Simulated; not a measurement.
```yaml
crystal:
  lattice:
    - [14.50000, 0.00000, 0.00000]
    - [0.00000, 14.50000, 0.00000]
    - [0.00000, 0.00000, 3.12908]
  atoms:
    - { symbol: Ta, position: [0.39795, 0.39795, 0.50000] }
    - { symbol: Ta, position: [0.39795, 0.60205, 0.50000] }
    - { symbol: Ta, position: [0.50000, 0.50000, 0.00000] }
    - { symbol: Ta, position: [0.60205, 0.39795, 0.50000] }
    - { symbol: Ta, position: [0.60205, 0.60205, 0.50000] }
```

Calculation: PBE (plane waves to 420 eV, PAW). Mesh 1×1×20. No spin polarisation, so a magnetic state wasn't tested. Periodic along z alone, with about 11 Å of vacuum beside it. A model structure. Symmetry and one short period hold its shape; lower forms weren't sought. Values not marked SOC lack spin–orbit coupling. Buckling under compression is shut out by symmetry and the short period.

Question: Say what this body is, and give its properties.

Answer: Bare Ta wire along [100], 5 atoms a period. An idealised model, cut from the bulk lattice.
```
Item                                                            Value
-----------------------------------------------  --------------------
largest distance between nuclei across the axis                4.19 Å
energy over the bulk Ta                                +2493 meV/atom
PBE gap                                          none (under 0.01 eV)
work function (PBE)                                           3.45 eV
axial stiffness dF/dε                                           41 nN
```
